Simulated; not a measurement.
Consider the surface energy of the ZnCu(110) slab, the mean of its two faces. Reaction: 7 ZnCu (CsCl type) → cell A.

Cell A: a slab of ZnCu (CsCl type, Pm-3m) cut along (110), 14 atoms, rectangular cell of 4.19 × 2.96 Å (12.4 Å²), symmetry Pmmm, 12.8 Å thick under 16 Å of vacuum, in-plane vectors held at the crystal's; planes from bottom to top: ZnCu × 7; all atoms within 0.5 Å of the crystal's sites, so no reconstruction; spin state with PBE: run without spin, k-point mesh 11×16×1.
```xyz
14
Lattice="4.1927 0.0000 0.0000 0.0000 2.9647 0.0000 0.0000 0.0000 28.5780" Properties=species:S:1:pos:R:3 pbc="T T T"
Zn     2.0963     1.4823     7.8919
Cu     0.0000     0.0000     8.0741
Zn     0.0000     1.4823    10.1256
Cu     2.0963     0.0000    10.0770
Zn     2.0963     1.4823    12.1864
Cu     0.0000     0.0000    12.2088
Zn     0.0000     1.4823    14.2890
Cu     2.0963     0.0000    14.2890
Zn     2.0963     1.4823    16.3916
Cu     0.0000     0.0000    16.3691
Zn     0.0000     1.4823    18.4523
Cu     2.0963     0.0000    18.5010
Zn     2.0963     1.4823    20.6861
Cu     0.0000     0.0000    20.5039
```

Reference: ZnCu (CsCl type, Pm-3m), 2 atoms in the cell, a perfect crystal on lattice vectors that match the other cells'; spin state with PBE: run without spin, k-point mesh 11×16×22 on the run's own vectors.

Plane-wave PAW calculations with the program, its default PAW set, cutoff 420 eV. The structures are at rest with PBE, within the held lattices. Neutral cells; Fermi-Dirac smearing of at most 0.10 eV in the solids, energies taken to zero width. A dispersion term (D3(BJ), or D4 for r2SCAN) was computed beside these levels and is taken off wherever the name lacks it. Static lattices, no vibrational contributions. The structures are the rest points that the relaxations reached, not proven lowest. No correction for cell size.

### Question
Predict the value from PBE.

### Answer
1.13 J/m², for 7 ZnCu (CsCl type) → cell A.
